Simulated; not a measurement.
The reference is Ni in the fcc (Cu type) structure (space group Fm-3m, No. 225; a = 3.5206 Å; ferromagnetic; relaxed with 0.1 eV smearing). Axes: x, y, z lie along the cube axes.

Level of theory: PBE, PAW, cutoff 420 eV, no spin-orbit coupling.

Before the change:

```
Item                               Result
-----------------------------  ----------
Shortest interatomic distance  4.704 bohr
Pressure                          0.0 GPa
```

One thing is altered: biaxial strain −0.80 %, plane normal [110], relaxed out of plane (Cartesian); in-plane vectors clamped, the third vector and the atoms free.

Task: How does this affect the shortest interatomic distance and pressure?

Result: The shortest interatomic distance falls by 0.0376 bohr to 4.667 bohr; the pressure (mean of the normal stresses, compression positive) goes from zero to 2.1 GPa.

The magnetic state is the one reached from the starting moments; the real material's order can differ, and small cells can't hold many antiferromagnetic ones. No phonon test of stability was made.
